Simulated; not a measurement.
Start from PtS (space group P4_2/mmc, No. 131; a = 3.475 Å, c = 6.067 Å). Axes: x, y, z lie along a, b, c of the conventional cell.

Modification: uniaxial strain ε_yy = −0.98 %, all other strain components held at zero, atoms relaxed at fixed cell.

Levels (PAW): PBEsol (420 eV, no spin-orbit coupling); r2SCAN (500 eV, without spin-orbit coupling).

The geometry is relaxed with PBEsol.

- PBEsol gap character: direct at S
- PBEsol electron mass: 1.4 mₑ along x, 1.5 mₑ along y, 0.81 mₑ along z (at S)
- PBEsol pressure: 1.39 GPa
- PBEsol band gap: 0.52 eV

### Question
How does going to r2SCAN change the gap character, electron mass, pressure and band gap?

### Answer
The gap character remains direct at S; the electron mass goes from 1.4 mₑ along x, 1.5 mₑ along y, 0.81 mₑ along z (at S) to 1.5 mₑ along x, 1.6 mₑ along y, 0.80 mₑ along z (at S); the pressure grows by 3.19 GPa to 4.58 GPa; the band gap rises by 0.36 eV, from 0.52 eV to 0.88 eV.

Single points use the geometry relaxed with PBEsol. Their cutoffs differ, which shifts pressures a little. Spin-orbit coupling, missing from the scalar runs, can matter with Pt. Effective masses come from finite differences of ±0.01 Å⁻¹. Whether these cells are dynamically stable was not tested. Labels are those of the standard path for the cell's own space group.
